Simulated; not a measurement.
S vacancy in MgS (Fm-3m) (start: the S site; 64-site cell, 2×2×2 shifted sampling), charge +2. Computed with PBE, PAW (plane waves to 420 eV).

```
Property                                              Result
--------------------------------------------  --------------
total energy of the defect cell               -89629.5689 eV
total energy of the perfect cell              -90519.9619 eV
μ(S) in S8 molecule in a box, atoms added −1    -902.0501 eV
Δμ(S), Mg-rich                                     -2.897 eV
valence-band maximum on the cell's zero             6.215 eV
image correction with alignment                     0.049 eV
Fermi level above the maximum                        0.70 eV
```

Q: Work out the formation energy.

A: E_f = E(defect) − E(perfect) − Σ n μ + q (E_VBM + E_F) + E_corr = 890.393 − (904.947) + (13.829) + (0.049) = -0.67 eV.
